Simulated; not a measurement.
# Sc: energy against strain

Sc (hcp, P6_3/mmc, 23.715 Å³/atom at rest, c along z) under a strain ε along c (axis z), the other axes held. PBEsol in a plane-wave DFT program (PAW, default set), 420 eV, 20×20×12 Γ-centred mesh, Fermi-Dirac smearing 0.10 eV; ions are relaxed within the symmetry of each cell.

Here s stands for strain and y for E less E0.

| strain (%) | E less E0 (meV/atom) |
|---|---|
| -3.00 | ? |
| -1.50 | 0.83 |
| -1.00 | 0.15 |
| -0.50 | -0.12 |
| 0.00 | 0.00 |
| 0.50 | 0.51 |
| 1.00 | 1.39 |
| 1.50 | 2.63 |

Fit y of the 7 rows that show it with a parabola. Least squares gives y = 0.002 + 0.6079·s + 0.7681·s². Residuals (row less fit): 0.012, -0.012, -0.010, -0.002, 0.012, 0.012, -0.012; standard error 0.014 (degrees of freedom: 4). Twice the quadratic coefficient over the volume, 2 × 0.7681 meV × 10⁴ × 0.1602 / 23.715 Å³, is the elastic constant C33 = 104 ± 0.8 GPa.

Q: Estimate the missing y (s = -3.00); what did the run itself give?

A: y = 0.002 + 0.6079 × (-3.0) + 0.7681 × (-3.0)² = 5.091 meV/atom. The calculation gives 5.40 meV/atom, 0.309 meV/atom above the prediction (5.6 % of the range of y in the table). The row lies outside the fitted rows, so this is an extrapolation. From the scatter of the fitted rows alone, a prediction at this place has a standard error of 0.055 meV/atom, so the miss is 5.6 times that.

One order more, fitted to all 13 runs of the series, follows each within 0.01, so the miss is the next term of a smooth law. In a metal these values are sensitive to mesh and smearing; energies are taken to zero smearing, stresses follow the free energy. The two needn't have their minimum at the same cell: here the tabulated energy is lowest at a small compression, not at zero strain, and the linear term of the fit is this offset, not a property of Sc. Rows are the converged runs of the series near zero and its far end; series whose fitted rows scatter by over a few per cent of the range, as at a crossing or softening among them, aren't shown in this form. Most that stay on the fit to the last digits aren't either.
